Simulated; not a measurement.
Al on the O site (Al_O) in corundum

Level of theory: PBE, PAW (plane waves to 420 eV). The supercell holds 120 host sites (2×2×1 repeats of the unit cell), with a 2×2×2 Γ-centred k-point sampling for the final energies. Site at the start: the O site. Energies of charged states are corrected for periodic images (point charge plus alignment at distant sites). Dielectric constants: PBE linear response of the host. Host gap at this level: 5.85 eV. Finite-size and sampling errors can reach tenths of an eV here. Levels are measured in PBE's own, too narrow, gap. Spin–orbit coupling is left out. Each state is the lowest found from its start.

Formation energies E_f are given with the Fermi level at the valence-band maximum. Chemical conditions: Al-rich (Δμ(Al) = 0.00 eV, Δμ(O) = -4.96 eV; only phases computed here count, gases as isolated molecules at 0 K); O-rich (Δμ(Al) = -7.45 eV, Δμ(O) = 0.00 eV; only phases computed here count, gases as isolated molecules at 0 K). Reference phases: Al: fcc Al, O: O2 molecule in a box.

In at least one state atoms left their starting sites on relaxation (a large move, or an atom on the emptied site), so the name describes the start.

```
charge         moment (μB)  point group  largest move off a lattice site (Å)  image correction with alignment (eV)  E_f, Al-rich (eV)  E_f, O-rich (eV)
------  ------------------  -----------  -----------------------------------  ------------------------------------  -----------------  ----------------
+4                     1.0           C1                                 2.02                                  2.80              -5.53              6.88
+3      not spin-polarised           C1                                 1.90                                  1.60              -4.32              8.09
+2                     1.0           C1                                 1.82                                  0.73               0.13             12.53
+1      not spin-polarised           C1                                 1.24                                  0.21               4.52             16.93
0                      1.0           C1                                 1.01                                  0.00               9.66             22.07
```

Point groups are those of the whole cell at tolerances of 0.03 and 0.1 Å ("near" where only the looser one holds); none is given for unsettled states.

Transition levels above the valence-band maximum: ε(+4/+3) = 1.21 eV; ε(+3/+2) = 4.44 eV; ε(+2/+1) = 4.40 eV; ε(+1/0) = 5.14 eV. Only charges from 0 to +4 were run: +5 (Al³⁺ in place of O²⁻, with no electron left on the defect) and negative charges are missing, and could change which of the outer levels are thermodynamic. On the lower envelope of the states run, inside the gap: (+4/+3) at 1.21 eV; (+3/+1) at 4.42 eV; (+1/0) at 5.14 eV; the others aren't thermodynamic.

Flagged in the runs: a host whose relaxation on this sampling wasn't shown to rest.

All states together cost about 6 core-hours (a rough figure).
